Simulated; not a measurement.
The parent structure is CuI in the zinc blende structure (space group F-43m, No. 216).

```cif
data_CuI
_chemical_formula_sum 'I1 Cu1'
_space_group_name_H-M_alt 'P 1'
_space_group_IT_number 1
_cell_length_a 4.29766
_cell_length_b 4.29766
_cell_length_c 4.29766
_cell_angle_alpha 60.000
_cell_angle_beta 60.000
_cell_angle_gamma 60.000
loop_
_space_group_symop_operation_xyz
  'x, y, z'
loop_
_atom_site_label
_atom_site_type_symbol
_atom_site_fract_x
_atom_site_fract_y
_atom_site_fract_z
_atom_site_occupancy
I1 I 0.75000 0.75000 0.75000 1
Cu1 Cu 0.00000 0.00000 0.00000 1
```

The values are results of an electronic-structure code, PBE, PAW, cutoff 420 eV, spin-orbit coupling left out, earlier PAW set, not measurements.

One change was made to it. Results:

```json
[
 {"quantity": "band gap", "base": "1.10 eV", "after": "zero"},
 {"quantity": "shortest interatomic distance", "base": "2.632 Å", "after": "2.707 Å"}
]
```

Q: Name the change that was made.
A) Cu → Mn
B) Cu → Cd
C) I → Te
D) Cu → Sb

A: A, Cu → Mn. For comparison, the shortest interatomic distance in the other runs: Cu → Cd gives 3.173 Å; Cu → Sb gives 3.211 Å; I → Te gives 2.553 Å.

The magnetic state is the one reached from the starting moments; the real material's order can differ, and small cells can't hold many antiferromagnetic ones. With I present, leaving out spin-orbit coupling can change the band edges. No phonon test of stability was made. As relaxed here, MnI, CdI, SbI and CuTe are hypothetical phases, not in the database extracts checked. Spin-polarised in the final run: MnI; the other runs are not. An odd electron count without spin: CdI and CuTe.
